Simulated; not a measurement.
Abridged output:

```
Relaxation: its limit of steps is 50 (relax.max_steps)
Pseudopotential: K, paw, valence charge 9
Crystal: 1 atoms, lattice volume = 72.829 Å³
Basis set: ecut = 420 eV, 1433 PW (Γ), exchange–correlation on 64×64×64 points (8 copies of the dense FFT grid, shifted against one another)
Bands: 9, of which v1, the nominal top of the filled ones, is band 5 counted from 1 (4 counted from 0)
Symmetry: 16 space group operations
k-points: 480 of 5832
Functional: x = pbe(κ = 0.804, μ = 0.2195149727645171), c = pbe(β = 0.06672455060314922)
SCF iter   1: F=—  HF=-1537.796710 eV  |F-HF|=—  |Δ(HF+E_count)|=         —  Δρ=3.05e-4  dr2=3.50e-5  ethr=1.77e-3  ⟨swp⟩=5.1  Hψ=31563  notcnv=0
SCF iter   2: F=—  HF=-1537.796524 eV  |F-HF|=—  |Δ(HF+E_count)|=   1.85e-4  Δρ=2.43e-4  dr2=4.32e-5  ethr=3.89e-7  ⟨swp⟩=2.3  Hψ=10812  notcnv=0
SCF 1 converged in 8 iterations: F = -1537.796605 eV  dr2 = 3.99e-11
relax step   1: F+E_penalty+E_count = -1537.79660517 eV  Δ(F+E_penalty+E_count) = +0.000e0 eV  max|allowed force component| = 0.000e0 eV/Å  Δτ_max = 0.0000 Å  (8 SCF iters, accepted)
SCF converged after 8 iterations
Free energy (F): -1537.796605 eV
Internal energy: -1537.771138 eV  (E = F + TS)
E sigma→0 (E₀):  -1537.783871 eV
Entropy (-TS):   -0.025467 eV (-25.467 meV/atom)
Fermi energy:    1.804353 eV
--- Forces (eV/Å), atoms counted from 1 ---
  atom   1  K     -0.00000000     0.00000000    -0.00000000
--- Stress (GPa, compression-positive) ---
        0.051623       0.000000       0.000000
        0.000000       0.051623      -0.000000
        0.000000      -0.000000       0.062551
  P = ⅓ Tr σ = 0.0553 GPa (0.553 kbar)
--- Relaxed structure (1 steps of the walk, 1 accepted, 0 SCFs on fresh bases) ---
  atoms:
    - { symbol: K, position: [0.0, 0.0, 0.0] }
```

Question: What was computed, and what are the main results?

Answer: K, 1 atom in the cell, with Kohn–Sham DFT with the PBE functional, run with PAW and 420 eV plane waves, spin-orbit coupling left out. The last SCF converged to F = -1537.796605 eV, or -1537.7966 eV per atom, at a pressure of 0.06 GPa. The total energy compares only with runs of the same code, potentials and settings.

The cells carry an imposed strain or load. No phonon test of stability was made. The cell was made from K in the bcc (W type) structure (space group Im-3m, No. 229) by this change: uniaxial strain ε_zz = −1.50 %.

Keys are those of the program.
